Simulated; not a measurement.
Start from GaP in the zinc blende structure (space group F-43m, No. 216; a = 5.506 Å). Axes: x, y, z lie along the cube axes.

Structures relaxed with PBE, no SOC, earlier PAW set.

Base:

Simulated powder pattern, Cu Kα, λ = 1.54184 Å (kinematic, ideal powder, no thermal factors, no anomalous dispersion; the 10 strongest lines at most, above 2 %, up to 2θ = 90°):

```json
[
 {"2θ (°)": "28.07", "I/Imax (%)": "100", "hkl": "(111)"},
 {"2θ (°)": "32.52", "I/Imax (%)": "14", "hkl": "(200)"},
 {"2θ (°)": "46.66", "I/Imax (%)": "61", "hkl": "(220)"},
 {"2θ (°)": "55.33", "I/Imax (%)": "43", "hkl": "(311)"},
 {"2θ (°)": "58.02", "I/Imax (%)": "3.8", "hkl": "(222)"},
 {"2θ (°)": "68.11", "I/Imax (%)": "9.5", "hkl": "(400)"},
 {"2θ (°)": "75.22", "I/Imax (%)": "17", "hkl": "(331)"},
 {"2θ (°)": "77.53", "I/Imax (%)": "4.4", "hkl": "(420)"},
 {"2θ (°)": "86.61", "I/Imax (%)": "20", "hkl": "(422)"}
]
```

Now apply this change: biaxial strain −1.36 %, plane normal [001], relaxed out of plane (Cartesian); in-plane vectors clamped, the third vector and the atoms free.

Question: Predict the new powder pattern.

Answer: 
Simulated powder pattern, Cu Kα, λ = 1.54184 Å (kinematic, ideal powder, no thermal factors, no anomalous dispersion; the 10 strongest lines at most, above 2 %, up to 2θ = 90°):

| 2θ (°) | d (Å) | I/Imax (%) | hkl |
|---|---|---|---|
| 28.23 | 3.162 | 100 | (111) |
| 32.98 | 2.716 | 9.4 | (200) |
| 46.72 | 1.944 | 41 | (220) |
| 47.34 | 1.920 | 20 | (202) |
| 54.94 | 1.671 | 15 | (131) |
| 56.03 | 1.641 | 28 | (311) |
| 69.18 | 1.358 | 6.1 | (400) |
| 75.39 | 1.261 | 11 | (331) |
| 86.30 | 1.127 | 6.7 | (242) |
| 87.66 | 1.113 | 13 | (422) |

The indices refer to the base's conventional cell; one index is shown for lines that coincide. The space group is now I-4m2 (No. 119).

Whether these cells are dynamically stable was not tested.
